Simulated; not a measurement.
The Bader charge of La in a series of structures.

Cell A: a slab of Al (fcc, Fm-3m) cut along (111), 65 atoms, hexagonal cell of 8.57 Å (63.6 Å²), symmetry C2/m, 18.6 Å thick under 17 Å of vacuum, in-plane vectors held at the crystal's; planes from bottom to top: La | Al9 × 7 | La; added, foreign or displaced atoms, above the top plane and below the bottom plane: two times La bound to 3 Al at 2.95 Å; spin state with PBE: run without spin, k-point mesh 5×5×1.
```
CELL_PARAMETERS angstrom
      8.57249     0.00000     0.00000
      4.28625     7.42399     0.00000
      0.00000     0.00000    35.42375
ATOMIC_POSITIONS crystal
  Al 0.00505 0.00505 0.30554
  Al 0.11314 0.11314 0.36868
  Al 0.88955 0.22368 0.43392
  Al 0.00000 0.00000 0.50000
  Al 0.11057 0.11057 0.56560
  Al 0.88484 0.22296 0.63036
  Al 0.99495 0.99495 0.69446
  Al 0.00169 0.33299 0.29994
  Al 0.11327 0.44088 0.36887
  Al 0.88931 0.55394 0.43378
  Al 0.99939 0.33397 0.50058
  Al 0.11069 0.44606 0.56622
  Al 0.88673 0.55912 0.63113
  Al 0.99485 0.34131 0.69402
  Al 0.00515 0.65869 0.30598
  Al 0.11516 0.77704 0.36964
  Al 0.88943 0.88943 0.43440
  Al 0.00061 0.66603 0.49942
  Al 0.11045 0.77632 0.56608
  Al 0.88686 0.88686 0.63132
  Al 0.99831 0.66701 0.70006
  Al 0.33299 0.00169 0.29994
  Al 0.44088 0.11327 0.36887
  Al 0.22201 0.22201 0.43508
  Al 0.33397 0.99939 0.50058
  Al 0.44606 0.11069 0.56622
  Al 0.22353 0.22353 0.63031
  Al 0.34131 0.99485 0.69402
  Al 0.33319 0.33319 0.30053
  Al 0.44534 0.44534 0.36587
  Al 0.22378 0.55475 0.43371
  Al 0.33354 0.33354 0.50051
  Al 0.44420 0.44420 0.56699
  Al 0.22232 0.55528 0.63436
  Al 0.33078 0.33078 0.70328
  Al 0.32970 0.66955 0.29678
  Al 0.44472 0.77768 0.36564
  Al 0.22368 0.88955 0.43392
  Al 0.33335 0.66665 0.50000
  Al 0.44525 0.77622 0.56629
  Al 0.22296 0.88484 0.63036
  Al 0.33045 0.67030 0.70322
  Al 0.65869 0.00515 0.30598
  Al 0.77704 0.11516 0.36964
  Al 0.55475 0.22378 0.43371
  Al 0.66603 0.00061 0.49942
  Al 0.77632 0.11045 0.56608
  Al 0.55528 0.22232 0.63436
  Al 0.66701 0.99831 0.70006
  Al 0.66955 0.32970 0.29678
  Al 0.77768 0.44472 0.36564
  Al 0.55580 0.55580 0.43301
  Al 0.66665 0.33335 0.50000
  Al 0.77622 0.44525 0.56629
  Al 0.55466 0.55466 0.63413
  Al 0.67030 0.33045 0.70322
  Al 0.66922 0.66922 0.29672
  Al 0.77647 0.77647 0.36969
  Al 0.55394 0.88931 0.43378
  Al 0.66646 0.66646 0.49949
  Al 0.77799 0.77799 0.56492
  Al 0.55912 0.88673 0.63113
  Al 0.66681 0.66681 0.69947
  La 0.11094 0.11094 0.76215
  La 0.88906 0.88906 0.23785
```

Cell B: a slab of Al (fcc, Fm-3m) cut along (111), 30 atoms, hexagonal cell of 5.71 Å (28.3 Å²), symmetry P-3m1, 18.9 Å thick under 17 Å of vacuum, in-plane vectors held at the crystal's; planes from bottom to top: La | Al | Al3 | Al4 × 5 | Al3 | Al | La; no Al is missing, but one of the four Al in each outermost Al layer is lifted outward from its site; added, foreign or displaced atoms, above the top plane and below the bottom plane: two times Al bound to 6 Al at 3.04 Å; two times La bound to 3 Al at 3.02 Å; spin state with PBE: run without spin, k-point mesh 9×9×1.
```
Al14La
1.0
    5.71499     0.00000     0.00000
    2.85750     4.94933     0.00000
    0.00000     0.00000    35.42375
Al La
28 2
Cartesian
  0.01707   0.00986  10.77816
  1.42875   0.82489  13.04826
  5.71941   1.64723  15.38852
  0.00000   0.00000  17.71188
  1.42875   0.82489  20.07116
  5.68676   1.66608  22.37004
 -0.01707  -0.00986  24.64560
  1.42875   2.45495  10.77816
  2.88573   3.28325  13.05371
  7.14374   4.12444  15.35260
  1.42875   2.47466  17.71188
  2.85308   3.30210  20.03523
  7.14374   4.12444  22.37549
  1.42875   2.49438  24.64560
  2.84043   0.00986  10.77816
  4.28625   0.85749  13.05371
  2.85308   1.64723  15.38852
  2.85750   0.00000  17.71188
  4.28625   0.81979  20.03523
  2.88573   1.66608  22.37004
  2.87457  -0.00986  24.64560
  4.28625   2.47466   9.74587
  5.68676   3.28325  13.05371
  4.28625   4.12954  15.38852
  4.28625   2.47466  17.71188
  5.71941   3.30210  20.03523
  4.28625   4.09184  22.37004
  4.28625   2.47466  25.67789
  1.42875   0.82489  27.16060
  7.14374   4.12444   8.26315
```

Computed with an electronic-structure code (plane waves, PAW), the program's default PAW set, cutoff 420 eV. The structures are at rest with PBE, within the held lattices. Neutral cells; Fermi-Dirac smearing of at most 0.10 eV in the solids, energies taken to zero width. Both cells are relaxed from a start prepared with the learned potential CHGNet, A on a coarser 3×3×1 mesh and B on its 9×9×1 mesh, till forces fall under 0.03 eV/Å. No structure search was made; lower ones may exist. The runs are scalar-relativistic, without spin-orbit coupling. Values are for these cell sizes. A dispersion term ran beside these levels; it doesn't touch the electrons. Electrons of density maxima off the nuclei are shared among the atoms. Mean over the atoms, with the range where they differ; positive means electrons lost.

**Question.** Predict the Bader charge of La (e) of each cell with PBE.

**Answer.** 
```
system   PBE
------  ----
A       0.82
B       0.87
```

With PBE the value of B exceeds that of A by 0.05 e.

The program is a first-principles code.
